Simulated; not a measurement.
## CrF₂ (P2₁/c, No. 14)

Method: PBE (plane waves, PAW).

Run with plane-wave cutoff 500 eV, 14×8×8 k mesh (along the axes of the cell as run), Fermi–Dirac smearing 0.05 eV, spin-polarised start, scalar-relativistic PAW data made under PBE.

Cell: relaxed at this level.

```json
{
 "equilibrium_volume_per_atom": "13.88 Å³/atom",
 "band_gap": "0.96 eV (on the SCF k mesh)"
}
```

Note: the magnetic order was assumed, not searched for or taken from measurement; the volume lies 7 % above that of the published cell.

The result took roughly 18 core-minutes.
